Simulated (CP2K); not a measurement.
Predicting one run from its neighbours: the energy against the vacuum, a (001) slab of Sc (cut from a parent of space group no. 194; 2 atoms in the cell)

```
CELL_PARAMETERS angstrom
      3.31993     0.00000     0.00000
     -1.65996     2.87514     0.00000
      0.00000     0.00000    32.64289
ATOMIC_POSITIONS crystal
  Sc 0.66667 0.33333 0.54048
  Sc 0.33333 0.66667 0.45952
```

Computed with PBE, GPW, DZVP-MOLOPT-PBE-GTH basis, GTH-PBE potentials (POTENTIAL_UZH) in CP2K.

Base settings: CUTOFF = 600 Ry; REL_CUTOFF = 50 Ry; SMEAR/METHOD = FERMI_DIRAC; ELECTRONIC_TEMPERATURE = 1160.45 K; KPOINTS/SCHEME = MONKHORST-PACK 5 5 1; XC_FUNCTIONAL = PBE; Sc/BASIS_SET = DZVP-MOLOPT-PBE-GTH-q11; Sc/POTENTIAL = GTH-PBE-q11; METHOD = GPW; EPS_DEFAULT = 1e-10.

The last step of the ladder, which sets the zero, is vacuum between outermost atoms (Å) = 30.0.

The starting cell has typed, rounded lattice constants, without a prior relaxation at this level. The slab is cut from that crystal, and its faces are unrelaxed. Its lattice was rescaled by up to half a per cent. Values carry the incompleteness of an atom-centred basis. Without a gap this mesh is coarse (it stands for a supercell whose shortest in-plane vector is 17 Å).

The differences are negative here: closer images bind.

An empirical form: the interaction of two facing surfaces decays exponentially with the gap, by the tails of the wave functions or, on ionic faces, by the in-plane pattern of charges: ln|ΔF| = a + b·d. One k-point is taken across the vacuum.

| vacuum (Å) | size of F less the last step's (meV/atom) | ln of it |
|---|---|---|
| 4.0 | 320.84 | 5.771 |
| 5.0 | 133.55 | 4.894 |
| 6.0 | 47.90 | 3.869 |
| 7.0 | ? | ? |
| 8.0 | 4.59 | 1.524 |

Task: Fit the line to the 4 rows given and predict the withheld one.

Result: Means: x̄ = 5.7500, ȳ = 4.0145. Σ(x − x̄)(y − ȳ) = -9.373 and Σ(x − x̄)² = 8.750, so b = -1.071 and a = ȳ − b·x̄ = 10.173; the decay length is 0.93 Å. The largest residual of the fitted rows is 0.12. At x = 7.0 the line gives 2.676, that is 14.5 meV/atom. The run gave 14.09 meV/atom, a miss of 0.41 meV/atom (3 %). The table is a window of a longer ladder. The rows were chosen because the form fits them, the withheld one included, so this shows the method and is no test of the form.

Left out of this page: 7 runs of the series outside the window shown, repeating another row's setting, or not comparable.
